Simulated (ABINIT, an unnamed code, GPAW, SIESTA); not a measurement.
**Code comparison for Mg2ZnP2 (P3m1, 5 atoms in the cell)**

Band-structure calculation.

```
CELL_PARAMETERS angstrom
      4.10720     0.00000     0.00000
     -2.05360     3.55694     0.00000
      0.00000     0.00000     6.69570
ATOMIC_POSITIONS crystal
  Mg 0.66667 0.33333 0.63415
  Mg 0.33333 0.66667 0.99427
  Zn 0.00000 0.00000 0.36142
  P  0.00000 0.00000 0.76671
  P  0.66667 0.33333 0.24345
```

Shared settings, as the unnamed code writes them: kpoints.mp_grid.grid = 6 6 4; scf.occupations.method = fixed. Potentials and cutoffs stand in the table.

| code | model | gap along the path (eV) | smallest direct gap (eV) | cutoff |
|---|---|---|---|---|
| unnamed code | PBEsol, PAW files made with PBE | 0.98 | 0.98 | default |
| SIESTA | GGA PBEsol, numerical atomic orbitals DZP, PseudoDojo PBEsol standard norm-conserving potentials (rewritten from UPF to PSML) | 0.97 | 1.16 | grid 400 Ry |
| GPAW | PBEsol, GPAW PAW datasets PBEsol (made by gpaw-setup) | 0.90 | 0.98 | 800 eV |
| ABINIT | PBEsol, PAW (JTH v2.0 PBE PAW, files made for PBE) | 0.98 | 0.98 | 30 Ha |

The spread over the programs that give each value: gap along the path within 0.08 eV; smallest direct gap within 0.18 eV. The paths differ: GPAW's also runs along L–M and K–H, which those of the unnamed code and ABINIT leave out. A band edge on these lines would lower GPAW's gap along the path alone, so its lower value is no sign of a difference between the codes.

SIESTA uses small atom-centred bases, whose incompleteness enters pressures, forces and empty levels differently from a plane-wave cutoff.

The starting cell comes from a database of computed structures (which also holds hypothetical and non-ambient phases and stackings), without a prior relaxation at this level. Its lattice was rescaled by a random factor within 2.5 % of one.

Left out of this page: Quantum ESPRESSO (not drawn, or without a comparable value); CP2K (unsound by tests on forces, stress, charge or solver warnings).

Keys are those of the unnamed code.
